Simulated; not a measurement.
Start from BaTe in the rock salt structure (space group Fm-3m, No. 225).

```xyz
2
Lattice="0.0000 3.5322 3.5322 3.5322 0.0000 3.5322 3.5322 3.5322 0.0000" Properties=species:S:1:pos:R:3 pbc="T T T"
Ba     0.0000     0.0000     0.0000
Te     3.5322     3.5322     3.5322
```

Cartesian axes are those of the cell as printed.

All numbers come from PBE, PAW, 420 eV (no SOC).

Strains are applied to the cell and any free atomic positions relax.

One change was made to it. Results:

```json
[
 {"quantity": "band gap", "base": "1.66 eV", "after": "1.63 eV"},
 {"quantity": "pressure (mean of the normal stresses, compression positive)", "base": "0.00 GPa", "after": "0.00 GPa"},
 {"quantity": "energy relative to the base (free energy F)", "base": "0 meV/atom", "after": "+0.5 meV/atom"}
]
```

### Question
What was done to the base?
A. tensor shear ε_xy = +2.00 %
B. tensor shear ε_xy = +0.86 %
C. tensor shear ε_xy = +1.71 %

### Answer
B, tensor shear ε_xy = +0.86 %. For comparison, the energy relative to the base in the other runs: tensor shear ε_xy = +2.00 % gives +2.5 meV/atom; tensor shear ε_xy = +1.71 % gives +1.8 meV/atom.

With Te present, leaving out spin-orbit coupling can change the band edges. Whether these cells are dynamically stable was not tested.
